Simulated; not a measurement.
Consider SnO2 in the rutile structure (space group P4_2/mnm, No. 136; a = 4.828 Å, c = 3.238 Å). Axes: x, y, z lie along a, b, c of the conventional cell.

Computed with DFT with PBE, PAW potentials and a 420 eV plane-wave cutoff, spin-orbit coupling left out, earlier PAW set.

Strains are applied to the cell and any free atomic positions relax; under stress the whole cell relaxes.

One change was made to it. Results:

```json
[
 {"quantity": "gap character", "base": "direct at Γ", "after": "direct at Γ"},
 {"quantity": "energy relative to the base (free energy F)", "base": "0 meV/atom", "after": "+1.6 meV/atom"},
 {"quantity": "band gap", "base": "0.68 eV", "after": "0.57 eV"}
]
```

Problem. Which of these changes matches the shifts?
A) strain tensor (xx, yy, zz, yz, xz, xy) = (+1.48, −1.12, −2.20, −0.71, +1.31, −1.01) %
B) uniaxial stress, 1 GPa compression along x
C) uniaxial strain ε_yy = +1.40 %
D) isotropic strain +0.67 %

Solution. C, uniaxial strain ε_yy = +1.40 %. For comparison, the band gap in the other runs: strain tensor (xx, yy, zz, yz, xz, xy) = (+1.48, −1.12, −2.20, −0.71, +1.31, −1.01) % gives 0.96 eV; isotropic strain +0.67 % gives 0.48 eV; uniaxial stress, 1 GPa compression along x gives 0.70 eV.

Beyond what the load breaks, stability against distortions was not tested. The base started in Pnnm and relaxed to P4_2/mnm at this level. k-point labels follow each cell's own Brillouin zone.
